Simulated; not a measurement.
The reference is KMgF3 in the cubic perovskite structure (space group Pm-3m, No. 221; a = 3.991 Å).

Now apply this change: every lattice vector is shortened by 1.62 %; the atoms relax in the strained cell.

Levels (PAW): PBEsol (420 eV, no spin-orbit coupling); r2SCAN (500 eV, no spin-orbit coupling).

The geometry is relaxed with PBEsol.

- PBEsol smallest direct gap = 7.81 eV
- PBEsol lowest conduction level above the VBM at special points = Γ 7.49 eV; X 10.25 eV; R 10.50 eV; M 11.08 eV
- PBEsol gap character = indirect, R → Γ

Question: What does r2SCAN give at this geometry for the smallest direct gap, lowest conduction level above the VBM at special points and gap character?

Answer: The smallest direct gap increases by 1.14 eV to 8.95 eV; the lowest conduction level above the VBM at special points changes from Γ 7.49 eV; X 10.25 eV; R 10.50 eV; M 11.08 eV to Γ 8.63 eV; X 11.31 eV; R 11.58 eV; M 12.16 eV; the gap character remains indirect, R → Γ.

Single points use the geometry relaxed with PBEsol. Stability against distortions was not tested.
